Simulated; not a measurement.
A self-consistent single point of Li2O (Fm-3m, 3 atoms in the cell) with the unnamed code.

Method: PBE (plane waves, PAW; the unnamed code).

The change in words: lattice scaled by 0.98. Reference geometry:
```xyz
3
Lattice="0.0000 2.3088 2.3088 2.3088 0.0000 2.3088 2.3088 2.3088 0.0000" Properties=species:S:1:pos:R:3 pbc="T T T"
Li     1.1544     1.1544     1.1544
Li     3.4633     3.4633     3.4633
O      0.0000     0.0000     0.0000
```

Reference input (self-consistent single point, DFT, PBE, plane waves, default PAW files): kpoints.mp_grid.grid = 12 12 12; hamiltonian.xc = pbe; hamiltonian.pseudopotentials = {kind: paw} (the program's default PAW files); scf.occupations.method = fermi_dirac; scf.occupations.width = 0.0007 Ry. This run's input differs from it in these lines:

```diff
@@ -3,5 +3,5 @@
   lattice:
-    - [0.000000, 2.308845, 2.308845]
-    - [2.308845, 0.000000, 2.308845]
-    - [2.308845, 2.308845, 0.000000]
+    - [0.000000, 2.262668, 2.262668]
+    - [2.262668, 0.000000, 2.262668]
+    - [2.262668, 2.262668, 0.000000]
   atoms:
```

Output, abridged:

```
SCF iter   1: F=—  HF=-979.834836 eV  |F-HF|=—  |Δ(HF+E_count)|=         —  Δρ=5.43e-4  dr2=1.19e-5  ethr=1.77e-3  ⟨swp⟩=5.8  Hψ=4154  notcnv=0
all-band conjugate gradients solve this SCF's bands
preconditioner: auto → none
SCF iter   2: F=—  HF=-979.834810 eV  |F-HF|=—  |Δ(HF+E_count)|=   2.60e-5  Δρ=6.48e-4  dr2=7.75e-5  ethr=9.95e-8  ⟨swp⟩=2.5  Hψ=1992  notcnv=0
SCF iter   3: F=—  HF=-979.834813 eV  |F-HF|=—  |Δ(HF+E_count)|=   3.04e-6  Δρ=3.35e-4  dr2=2.06e-5  ethr=9.95e-8  ⟨swp⟩=2.0  Hψ=1005  notcnv=0
SCF iter   4: F=—  HF=-979.834821 eV  |F-HF|=—  |Δ(HF+E_count)|=   8.11e-6  Δρ=6.01e-5  dr2=4.72e-7  ethr=9.95e-8  ⟨swp⟩=2.0  Hψ=1118  notcnv=0
iter 5 did not close the SCF: its close was put off for the readings that it lacked (scf_convergence_deferred on its scf_iter line)
SCF iter   5: F=-979.834821 eV  HF=-979.834821 eV  |F-HF|=5.39e-8  |Δ(HF+E_count)|=   3.83e-8  Δρ=1.99e-5  dr2=6.95e-8  ethr=3.93e-9  ⟨swp⟩=1.6  Hψ=849  notcnv=0
SCF iter   6: F=-979.834821 eV  HF=-979.834821 eV  |F-HF|=7.30e-9  |Δ(HF+E_count)|=   1.39e-8  Δρ=7.09e-6  dr2=9.30e-9  ethr=5.79e-10  ⟨swp⟩=2.0  Hψ=2045  notcnv=0
SCF 1 converged in 6 iterations: F = -979.834821 eV  dr2 = 9.30e-9
Free energy (F): -979.834821 eV
Internal energy: -979.834821 eV  (E = F + TS)
E sigma→0 (E₀):  -979.834821 eV
Fermi energy:    5.927297 eV
--- Forces (eV/Å), atoms counted from 1 ---
  atom   1  Li     0.00000000     0.00000000     0.00000000
   [... zero for the other atoms too ...]
--- Stress (GPa, compression-positive) ---
        5.955288      -0.000000      -0.000000
        0.000000       5.955288       0.000000
       -0.000000       0.000000       5.955288
  P = ⅓ Tr σ = 5.9553 GPa (59.553 kbar)
  The stress holds the Pulay correction. Without it, at fixed plane waves, as pw.x and ABINIT print it: P = 5.4271 GPa
```

The run converged in 6 iterations. Against the reference run the free energy goes up by 9.3 meV/atom, the pressure goes from 0.44 to 5.96 GPa and the gap on the mesh goes from 4.994 to 5.112 eV.

The starting cell has typed, rounded lattice constants, without a prior relaxation at this level. Its lattice was rescaled by a random factor within 2.5 % of one. For this run, on top of that: lattice scaled by 0.98. With a pressure of about 6 GPa the cell is away from its equilibrium volume at this level. The unnamed code's pressure includes its estimate of the finite-basis (Pulay) stress. Without the estimate this run gives 5.43 GPa.

Keys are those of the unnamed code.
